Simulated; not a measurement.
Consider HfS₂ in the CdI2 type structure (space group P-3m1, No. 164; a = 3.6057 Å, c = 5.7680 Å; layered, stacked along the Cartesian z axis).

Computed with PBE-D3(BJ) (PAW; 420 eV plane waves; no SOC).

For the base:

```
Property                            Value
-------------------  --------------------
Gap character        indirect, near Γ → L
Smallest direct gap               1.81 eV
Pressure                         0.00 GPa
```

Now apply this change: an isotropic linear strain of +1.16 %; the atoms relax in the strained cell.

Problem. Estimate the effect on the gap character.

Solution. The gap character stays indirect, from near Γ (slightly towards K) to L.

Problem. Estimate the effect on the smallest direct gap.

Solution. The smallest direct gap rises by 0.06 eV (1.81 eV → 1.87 eV).

Problem. How does this affect the largest internal atomic displacement?

Solution. The largest internal atomic displacement amounts to 0.033 Å.

Problem. Predict the mean deformation potential ΔEg/Δln V of the fundamental (indirect) gap.

Solution. The mean deformation potential ΔEg/Δln V of the indirect gap comes out as +4.3 eV.

Problem. Predict the new pressure.

Solution. The pressure (mean of the normal stresses, compression positive) goes from zero to -1.48 GPa.

Spin-orbit coupling, missing from the scalar runs, can matter with Hf. No phonon test of stability was made.
